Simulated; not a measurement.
## Worked sum: energy change on adding 2 O to slab B from O2 (gas)

Consider the energy change on adding 2 O to slab B from O2 (gas). Reaction: cell B + O2 (gas) → cell A. A negative value means that the right-hand side lies lower.

A: a slab of Al (fcc, Fm-3m) cut along (111), 47 atoms, hexagonal cell of 8.45 Å (61.8 Å²), symmetry Cm within 0.02 Å, 10.2 Å thick under 18 Å of vacuum, in-plane vectors held at the crystal's; planes from bottom to top: Al9 × 5 | O2; added, foreign or displaced atoms, above the top plane: two times O bound to 3 Al at 1.85–1.86 Å; against B it holds 2 O more, on a cell with nine atoms a plane. Spin state of A with PBE: no moments.

B: a slab of Al (fcc, Fm-3m) cut along (111), 45 atoms, hexagonal cell of 8.45 Å (61.8 Å²), symmetry P-3m1 within 0.02 Å, 9.4 Å thick under 16 Å of vacuum, in-plane vectors held at the crystal's; planes from bottom to top: Al9 × 5; all atoms within 0.5 Å of the crystal's sites, so no reconstruction; spin state with PBE: run without spin.

The program with PAW potentials; structures come from PBE+D3(BJ) relaxations, nuclei static, no net charge. The program runs with its default PAW set. Other levels take these structures. The lattices are those relaxed with PBE+D3(BJ), so at other levels the solids can be strained, which adds to the spread. Larger cells are relaxed from a start prepared with the learned potential CHGNet, on a coarser mesh till forces fall under 0.03 eV/Å, which some starts already meet. Cell A has symmetry Cm within 0.02 Å and got no random move, so less symmetric positions, which may lie lower, weren't tried.

Total energies of the cells in eV, at zero smearing width. They compare only within one column; the weights balance every element.

```csv
cell,atoms,weight,PBE+D3(BJ),RPBE
A: Al(111) slab with 2 O,47,+1,-25331.71879,-25455.18348
B: Al(111) slab,45,−1,-24193.74530,-24314.00378
O2 (gas),2,−1,-1129.94420,-1133.88935
```

PBE+D3(BJ): (-25331.71879) − (-24193.74530) − (-1129.94420) = -8.029 eV.

RPBE: (-25455.18348) − (-24314.00378) − (-1133.88935) = -7.290 eV.

What follows from the PBE+D3(BJ) value: Per mole of the reaction as written, -8.029 eV × 96.485 = -774.7 kJ.
